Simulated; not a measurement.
Start of a relaxation of (HgS)4/(HgSe)5 zinc blende (111) superlattice on GaSb (HgS held in this type, which need not be the stable form):

```
CELL_PARAMETERS angstrom
      4.39486     0.00000     0.00000
     -2.19743     3.80606     0.00000
      0.00000     0.00000    31.75177
ATOMIC_POSITIONS crystal
  Hg 0.00000 0.00000 0.00000
  S  0.00000 0.00000 0.07986
  Hg 0.33333 0.66667 0.10648
  S  0.33333 0.66667 0.18634
  Hg 0.66667 0.33333 0.21296
  S  0.66667 0.33333 0.29282
  Hg 0.00000 0.00000 0.31944
  S  0.00000 0.00000 0.39930
  Hg 0.33333 0.66667 0.42592
  Se 0.33333 0.66667 0.51203
  Hg 0.66667 0.33333 0.54074
  Se 0.66667 0.33333 0.62685
  Hg 0.00000 0.00000 0.65555
  Se 0.00000 0.00000 0.74166
  Hg 0.33333 0.66667 0.77037
  Se 0.33333 0.66667 0.85648
  Hg 0.66667 0.33333 0.88518
  Se 0.66667 0.33333 0.97130
```

Method: PBE (plane waves to 420 eV, PAW). Spin–orbit coupling is left out. Its k-point mesh 9×9×1, Fermi–Dirac width 0.01 eV.

Held fixed: cell quantities a, b, angles; free forces relaxed under 0.02 eV/Å.

Problem. What does it relax into, and how much energy is released?

Solution. The energy falls by 0.061 eV, and the end has space group P3m1, which the start had and the run cannot lower.

```
CELL_PARAMETERS angstrom
      4.39486     0.00000     0.00000
     -2.19743     3.80606     0.00000
      0.00000     0.00000    31.62523
ATOMIC_POSITIONS crystal
  Hg 0.00000 0.00000 0.00004
  S  0.00000 0.00000 0.08193
  Hg 0.33333 0.66667 0.10622
  S  0.33333 0.66667 0.18847
  Hg 0.66667 0.33333 0.21252
  S  0.66667 0.33333 0.29489
  Hg 0.00000 0.00000 0.31884
  S  0.00000 0.00000 0.40130
  Hg 0.33333 0.66667 0.42513
  Se 0.33333 0.66667 0.51103
  Hg 0.66667 0.33333 0.54022
  Se 0.66667 0.33333 0.62578
  Hg 0.00000 0.00000 0.65518
  Se 0.00000 0.00000 0.74064
  Hg 0.33333 0.66667 0.77013
  Se 0.33333 0.66667 0.85553
  Hg 0.66667 0.33333 0.88502
  Se 0.66667 0.33333 0.97039
```
